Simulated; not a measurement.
We consider cubic perovskite BaZrO₃, described by LDA (plane waves, PAW).

Numerical settings: plane-wave cutoff 520 eV, 6×6×6 k mesh, scalar-relativistic PAW data made under PBE.

Computed at the level's own relaxed cell.

```
CELL_PARAMETERS angstrom
      4.14747     0.00000     0.00000
      0.00000     4.14747     0.00000
      0.00000     0.00000     4.14747
ATOMIC_POSITIONS crystal
  Ba 0.00000 0.00000 0.00000
  Zr 0.50000 0.50000 0.50000
  O  0.50000 0.00000 0.50000
  O  0.00000 0.50000 0.50000
  O  0.50000 0.50000 0.00000
```

Give the elastic tensor (Voigt notation, GPa, ions relaxed, in the Cartesian axes of the cell as printed).


```
  350.8    87.4    87.4     0.0     0.0     0.0
   87.4   350.8    87.4     0.0     0.0     0.0
   87.4    87.4   350.8     0.0     0.0     0.0
    0.0     0.0     0.0    88.0     0.0     0.0
    0.0     0.0     0.0     0.0    88.0     0.0
    0.0     0.0     0.0     0.0     0.0    88.0
```

Note: the relaxation could not lower the start's symmetry, so the cell can be a saddle point above a distorted one.

Static lattice: no zero-point or thermal effects.
